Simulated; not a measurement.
# Band offsets of SrHfO3 against SrZrO3

Offsets in eV, SrHfO3 less SrZrO3, by the potential line-up in superlattices of n layers of SrZrO3 and m of SrHfO3; cells without a usable line-up are left out; lattices are PBE's; HSE06 edges stand on the PBE line-up; where a layer carries a field, the mean of both interfaces. Materials are held in the type named, stable or not. Perovskites are cubic and untilted by symmetry.

Methods: PBE (plane waves to 420 eV, PAW); HSE06 (plane waves to 420 eV, PAW). Geometries and values that name no level are of the first. No spin–orbit coupling; PBE gaps are too small against experiment. HSE06 ran on meshes of its own (5×5×5); its edges and gaps are taken over the mesh and over extra points off it, mostly where PBE has its edges.

| type and plane | in-plane lattice | n/m | interfaces | ΔEv PBE | ΔEc PBE | ΔEv HSE06 | ΔEc HSE06 |
|---|---|---|---|---|---|---|---|
| (1) cubic perovskite (001) | KTaO3 | 4/4 | plain | -0.05 | – | -0.07 | [?] |
| (2) cubic perovskite (001) | SrZrO3 | 5/3 | plain | -0.01 | – | -0.03 | +0.41 |
| (3) cubic perovskite (001) | SrZrO3 | 4/4 | plain | -0.01 | – | -0.03 | +0.41 |

Q: Some entries are withheld; supply them.

A: 
- (1) cubic perovskite (001), ΔEc HSE06: +0.38
